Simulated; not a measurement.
Input and output of a self-consistent single point for ZnGe3 (Pm-3m, 4 atoms in the cell) (unnamed code).

Method of the run: PBEsol with spin-orbit coupling, PAW files made with PBE (plane waves; the unnamed code).

```xyz
4
Lattice="4.2224 0.0000 0.0000 0.0000 4.2224 0.0000 0.0000 0.0000 4.2224" Properties=species:S:1:pos:R:3 pbc="T T T"
Zn     0.0000     0.0000     0.0000
Ge     0.0000     2.1112     2.1112
Ge     2.1112     0.0000     2.1112
Ge     2.1112     2.1112     0.0000
```

Reference input (self-consistent single point, DFT, PBEsol, plane waves, PAW files made with PBE): basis.ecutwfc = 420 eV; kpoints.mp_grid.grid = 10 10 10; hamiltonian.xc = pbesol; hamiltonian.pseudopotentials = {kind: paw} (the program's default PAW files); scf.occupations.method = gaussian; scf.occupations.width = 0.136 eV. This run's input differs from it in these lines:

Unnamed-code input:
```diff
@@ -16,3 +16,6 @@
   xc: pbesol
-  pseudopotentials: { paw: { folder: ./paw }, kind: paw }
+  pseudopotentials: { paw: { folder: ./paw }, kind: paw_fr }
+magnetization:
+  noncollinear: true
+  spin_orbit: true
 scf:
```

Output (repeated stretches shortened):

```
SCF iter   1: F=—  HF=-16040.796340 eV  |F-HF|=—  |Δ(HF+E_count)|=         —  Δρ=1.92e-2  dr2=2.30e-1  dr2_m=0.00e0 (ungated)  ethr=3.10e-3  |M|=0.00e0 ∫|m|=0.00e0 μB  |m|>n=0.0e0 m-floor=0.0e0 τ_xc=0.0e0  β_m=0.30  ⟨swp⟩=7.1  Hψ=8462  notcnv=0  defer=20
all-band conjugate gradients solve this SCF's bands
preconditioner: auto → Kerker (q_TF=auto, 2.581 Å⁻¹)
spin=Noncollinear: Kerker preconditioning applied to the charge; magnetization (m_x, m_y, m_z) channels mix plain (no charge-response kernel on spin).
   [... lines left out ...]
SCF iter   8: F=—  HF=-16040.710329 eV  |F-HF|=—  |Δ(HF+E_count)|=   2.22e-7  Δρ=1.50e-5  dr2=1.26e-7  dr2_m=0.00e0 (ungated)  ethr=3.19e-9  |M|=0.00e0 ∫|m|=0.00e0 μB  |m|>n=0.0e0 m-floor=0.0e0 τ_xc=0.0e0  β_m=0.97  ⟨swp⟩=3.0  Hψ=3429  notcnv=0  defer=182
SCF iter   9: F=-16040.710329 eV  HF=-16040.710329 eV  |F-HF|=1.64e-8  |Δ(HF+E_count)|=   4.10e-9  Δρ=3.56e-6  dr2=1.20e-8  dr2_m=0.00e0 (ungated)  ethr=1.85e-10  |M|=0.00e0 ∫|m|=0.00e0 μB  |m|>n=0.0e0 m-floor=0.0e0 τ_xc=0.0e0  ⟨swp⟩=8.5  Hψ=6734  notcnv=0
SCF 1 converged in 9 iterations: F = -16040.710329 eV  dr2 = 1.20e-8
Magnetization: |M| = 0.0000 μB,  M = (+0.0000, +0.0000, +0.0000) μB
Absolute magnetization: 0.0000 μB (∫|m|)
  site 0: m = (+0.0000, +0.0000, +0.0000) μB, |m| = 0.0000 μB  (R = 1.23 Å)
  site 1: m = (+0.0000, +0.0000, +0.0000) μB, |m| = 0.0000 μB  (R = 1.23 Å)
  site 2: m = (+0.0000, +0.0000, +0.0000) μB, |m| = 0.0000 μB  (R = 1.23 Å)
  site 3: m = (+0.0000, +0.0000, +0.0000) μB, |m| = 0.0000 μB  (R = 1.23 Å)
Free energy (F): -16040.710329 eV
Internal energy: -16040.696844 eV  (E = F + TS)
E sigma→0 (E₀):  -16040.703586 eV
Entropy (-TS):   -0.013485 eV (-3.371 meV/atom)
Fermi energy:    10.272483 eV
--- Forces (eV/Å), atoms counted from 1 ---
  atom   1  Zn     0.00000000     0.00000000     0.00000000
   [... zero for the other atoms too ...]
--- Stress (GPa, compression-positive) ---
       -4.196254       0.000000       0.000000
        0.000000      -4.196254      -0.000000
        0.000000      -0.000000      -4.196254
  P = ⅓ Tr σ = -4.1963 GPa (-41.963 kbar)
  The stress holds the Pulay correction. Without it, at fixed plane waves, as pw.x and ABINIT print it: P = -4.2552 GPa
```

The run converged in 9 iterations. Against the reference run the pressure moves little (-4.19 to -4.20 GPa).

The starting cell comes from a database of computed structures (which also holds hypothetical and non-ambient phases and stackings), without a prior relaxation at this level. With a pressure of about -4 GPa the cell is away from its equilibrium volume at this level. The unnamed code's pressure includes its estimate of the finite-basis (Pulay) stress.

Cost on one core of a shared machine: roughly 50 s.
